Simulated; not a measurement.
Band-edge transport in semiconductors and insulators: AlO3 (C2) under several functionals (unnamed code without spin-orbit coupling). The PBE cell:

AlO3 has the monoclinic space group C2 (No. 5), Pearson symbol mS16. Cell: a = 15.156 Å, b = 3.722 Å, c = 2.970 Å, α = γ = 90.00°, β = 101.05°. Al on 4c has 6 O at 1.891–1.986 Å. O1 on 4c is surrounded by 1 O at 1.658 Å and 2 Al at 1.906–1.929 Å (trigonal pyramidal). O2 on 4c is surrounded by 1 O at 1.231 Å and 1 O at 1.658 Å (bent). O3 on 4c has 4 Al at 1.891–1.986 Å. (Neighbours: up to the widest gap in distance over summed covalent radii, below 1.35, at either atom; cation-cation and far metal-metal contacts left out.)
(The calculation used a cell of 8 atoms; values per cell refer to that cell.)

| Functional | cell relaxed with | volume (Å³/atom) | band gap | electron conductivity mass | hole conductivity mass | Seebeck coefficient, n-type 1e19 cm⁻³ |
|---|---|---|---|---|---|---|
| PBE | PBE | 10.28 | 2.17 eV | 2.6 mₑ | 1.92 mₑ | -448 μV/K |
| PBEsol | PBEsol | 9.90 | 2.46 eV | 2.5 mₑ | 2.0 mₑ | -447 μV/K |
| r2SCAN | PBEsol | 9.90 | [?] | [?] | [?] | [?] |

Given the cheaper levels, estimate the r2SCAN row.


- r2SCAN, band gap: 2.94 eV
- r2SCAN, electron conductivity mass: 2.5 mₑ
- r2SCAN, hole conductivity mass: 2.1 mₑ
- r2SCAN, Seebeck coefficient, n-type 1e19 cm⁻³: -443 μV/K

For the band gap, PBE gives 2.17 eV and r2SCAN 2.94 eV: PBE lies 26 % below.

The PBE and r2SCAN rows stand on cells whose volumes differ by 3.7 %, so the difference holds the effect of the cell as well as that of the functional.

Masses are for dilute carriers at 300 K, harmonic means over directions unless an axis is named. Seebeck coefficients are for the stated density at 300 K, with one relaxation time for all states and whether or not that doping can be reached. Spin-orbit coupling is left out.

Computed structure with no diffraction record at hand here (it may be known, metastable or hypothetical): AlO3 (C2).
